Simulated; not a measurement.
# A short convergence ladder for Mn3Si (Fm-3m, 4 atoms in the cell)

```
CELL_PARAMETERS angstrom
      0.00000     2.83039     2.83039
      2.83039     0.00000     2.83039
      2.83039     2.83039     0.00000
ATOMIC_POSITIONS crystal
  Mn 0.25000 0.25000 0.25000
  Mn 0.75000 0.75000 0.75000
  Mn 0.50000 0.50000 0.50000
  Si 0.00000 0.00000 0.00000
```
Moments meant for the start (each program seeds them in its own way; μB, in the order of the atoms Mn Mn Mn Si): 4.0 4.0 4.0 0.0.

Base method: LDA (PW92), default PAW files made with PBE (plane waves).

Base settings: basis.ecutwfc = 420 eV; kpoints.mp_grid.grid = 10 10 10; hamiltonian.xc = lda; hamiltonian.pseudopotentials = {kind: paw} (the program's default PAW files); magnetization.spin_polarized = true; scf.occupations.method = gaussian; scf.occupations.width = 0.1 eV.

Core times come from one kind of shared machine, to one figure; runs under 30 s give none.

**The force threshold of a relaxation**

On Mn₃Si (I4mm, 4 atoms in the cell): one atom moved by 0.15 angstrom.

In this ladder: relax = atoms.

The mesh stays at the base's, so the ladder's end is converged at best in this setting alone.

Only quantities that move along the ladder and can be compared are tabulated.

| relax.f_tol | largest force left (eV/Å) | relaxation steps | core time / last (rough) |
|---|---|---|---|
| 0.2 eV/Å | 0.0113 | 3 | 0.6 |
| 0.1 eV/Å | 0.0114 | 4 | 0.7 |
| 0.05 eV/Å | 0.0116 | 4 | 0.6 |
| 0.03 eV/Å | 0.0118 | 4 | 0.7 |
| 0.02 eV/Å | 0.0120 | 4 | 0.7 |
| 0.01 eV/Å | 0.0003 | 5 | 0.7 |
| 0.005 eV/Å | 0.0002 | 5 | 0.8 |
| 0.002 eV/Å | 0.0001 | 6 | 1 |
| 0.001 eV/Å | 0.0001 | 6 | 1 |

Coarsest relax.f_tol that holds the largest force left within 0.01 eV/Å of the last step, with all finer ones: 0.01 eV/Å; the step before is off by 0.012 eV/Å.

On the base run: the starting cell comes from a database of computed structures (which also holds hypothetical and non-ambient phases and stackings), without a prior relaxation at this level. Its lattice was rescaled by up to half a per cent. The magnetic order is the one reached from the typed start; others were not searched systematically. The program warned that a starting moment was not kept. In the base run, with a pressure of about -18 GPa the cell is away from its equilibrium volume at this level.

Keys are those of the program.
